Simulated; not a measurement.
CdSiP2: response to strain

Base system: CdSiP2 in the chalcopyrite structure (space group I-42d, No. 122; a = 5.644 Å, c = 10.500 Å). Axes: x, y, z lie along a, b, c of the conventional cell.

Strains are applied to the cell and any free atomic positions relax; under biaxial strain the out-of-plane vector relaxes too.

All numbers come from PBEsol (PAW, no spin-orbit coupling), earlier PAW set.

Notes on the quantities. energy relative to the base: free energy F.

```csv
change,hole mass,electron mass,band gap,energy relative to the base,volume per atom
base,"0.14 mₑ along c, 0.42 mₑ across (at Γ)","0.71 mₑ along c, 0.27 mₑ across (at Γ)",1.24 eV,0 meV/atom,20.91 Å³
"biaxial strain −0.87 %, plane normal [001], relaxed out of plane","0.15 mₑ out of plane, 0.43 mₑ in plane (at Γ)","0.73 mₑ out of plane, 0.26 mₑ in plane (at Γ)",1.33 eV,+1.0 meV/atom,20.76 Å³
isotropic strain −0.98 %,"0.16 mₑ along c, 0.41 mₑ across (at Γ)","0.72 mₑ along c, 0.26 mₑ across (at Γ)",1.18 eV,+4.8 meV/atom,20.30 Å³
uniaxial strain ε_zz = −0.60 %,"0.15 mₑ along z, 0.42 mₑ across (at Γ)","0.71 mₑ along z, 0.27 mₑ across (at Γ)",1.20 eV,+0.3 meV/atom,20.78 Å³
```

Masses are band curvatures over ±0.01 Å⁻¹ around the edge. Stability against distortions was not tested.
